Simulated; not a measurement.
**Short convergence ladders for a (100) slab of ScBr3 (cut from a parent of space group no. 194; 8 atoms in the cell)**

```xyz
8
Lattice="9.8889 0.0000 0.0000 0.0000 3.5137 0.0000 0.0000 0.0000 18.8655" Properties=species:S:1:pos:R:3 pbc="T T T"
Sc     0.0000     2.6353     8.0054
Sc     4.9445     0.8784    10.8601
Br     8.1475     0.8784     7.0000
Br     6.6859     2.6353    11.8655
Br     3.2030     2.6353    11.8655
Br     1.7414     0.8784     7.0000
Br     0.0000     0.8784    10.0162
Br     4.9445     2.6353     8.8492
```

Base method: PBEsol, default PAW files made with PBE (plane waves).

Base settings: basis.ecutwfc = 420 eV; kpoints.mp_grid.grid = 1 4 1; hamiltonian.xc = pbesol; hamiltonian.pseudopotentials = {kind: paw} (the program's default PAW files); scf.occupations.method = fermi_dirac; scf.occupations.width = 0.02 eV.

The count of work is k-points × plane waves × bands × iterations; it is no time. 

**The vacuum**

The mesh stays at the base's, so the ladder's end is converged at best in this setting alone.

Only quantities that move along the ladder and can be compared are tabulated; the gap is left out on so coarse a mesh.

```tsv
vacuum between outermost atoms (Å)	free energy less the last step's (meV/atom)	largest difference of a force vector from the last step's (eV/Å)	count of work / last
3.0	2.24	0.039	0.23
4.0	-0.33	0.014	0.25
5.0	-0.06	0.004	0.28
6.0	0.01	0.001	0.36
7.0	0.02	0.000	0.34
8.0	0.01	0.000	0.42
10.0	0.00	0.000	0.49
12.0	0.00	0.000	0.55
14.0	0.00	0.000	0.54
17.0	0.00	0.000	0.63
20.0	0.00	0.000	0.71
25.0	0.00	0.000	0.86
30.0	0.00	0.000	1.0
```

Smallest vacuum between outermost atoms (Å) that holds the free energy within 1 meV/atom of the last step, with all finer ones: 4.0, at 0.25 of the last step's count of work; the step before is off by 2.2 meV/atom.

Smallest vacuum between outermost atoms (Å) that holds the forces within 0.005 eV/Å of the last step, with all finer ones: 5.0, at 0.28 of the last step's count of work; the step before is off by 0.014 eV/Å.

**The k-point mesh**

Only quantities that move along the ladder and can be compared are tabulated.

```tsv
kpoints.mp_grid.grid	free energy less the last step's (meV/atom)	largest difference of a force vector from the last step's (eV/Å)	gap on the mesh (eV)	count of work / last
1 2 1	157.73	0.143	2.352	0.044
1 3 1	17.89	0.060	2.258	0.050
1 4 1	6.64	0.017	2.270	0.066
2 3 1	15.66	0.051	2.260	0.087
2 4 1	4.52	0.009	2.271	0.13
2 5 1	1.28	0.003	2.253	0.15
2 6 1	0.44	0.001	2.243	0.20
3 7 1	0.16	0.000	2.257	0.20
3 8 1	0.06	0.000	2.246	0.25
4 9 1	0.02	0.000	2.244	0.38
4 11 1	0.00	0.000	2.244	0.45
5 13 1	0.00	0.000	2.249	0.53
6 15 1	0.00	0.000	2.245	0.80
7 18 1	0.00	0.000	2.245	1.0
```

Coarsest kpoints.mp_grid.grid that holds the forces within 0.02 eV/Å of the last step, with all finer ones: 2 4 1, at 0.13 of the last step's count of work; the step before is off by 0.051 eV/Å.

Coarsest kpoints.mp_grid.grid that holds the free energy within 5 meV/atom of the last step, with all finer ones: 2 4 1, at 0.13 of the last step's count of work; the step before is off by 16 meV/atom.

The gap on the mesh jumps up and down from mesh to mesh; it is no smooth measure of convergence.

**The plane-wave cutoff**

The mesh stays at the base's, so the ladder's end is converged at best in this setting alone.

Only quantities that move along the ladder and can be compared are tabulated; the gap is left out on so coarse a mesh.

| basis.ecutwfc | free energy less the last step's (meV/atom) | largest difference of a force vector from the last step's (eV/Å) | count of work / last |
|---|---|---|---|
| 210 eV | 935.15 | 0.061 | 0.14 |
| 250 eV | 220.78 | 0.010 | 0.19 |
| 295 eV | 32.67 | 0.000 | 0.24 |
| 355 eV | 1.99 | 0.000 | 0.31 |
| 420 eV | 0.97 | 0.000 | 0.35 |
| 505 eV | 0.25 | 0.000 | 0.47 |
| 630 eV | 0.06 | 0.000 | 0.74 |
| 840 eV | 0.00 | 0.000 | 1.0 |

Coarsest basis.ecutwfc that holds the free energy within 0.5 meV/atom of the last step, with all finer ones: 505 eV; the step before is off by 0.97 meV/atom.

Coarsest basis.ecutwfc that holds the forces within 0.02 eV/Å of the last step, with all finer ones: 250 eV, at 0.19 of the last step's count of work; the step before is off by 0.061 eV/Å.

On the base run: the starting cell comes from a database of computed structures (which also holds hypothetical and non-ambient phases and stackings), without a prior relaxation at this level. The slab is cut from that crystal, and its faces are unrelaxed. Its lattice was rescaled by up to half a per cent. Spin polarisation is off, though cut faces can carry moments; a gap of a slab can lie between surface states.

Left out of this page: 1 run of the series outside the window shown, repeating another row's setting, or not comparable.

Keys are those of the program.
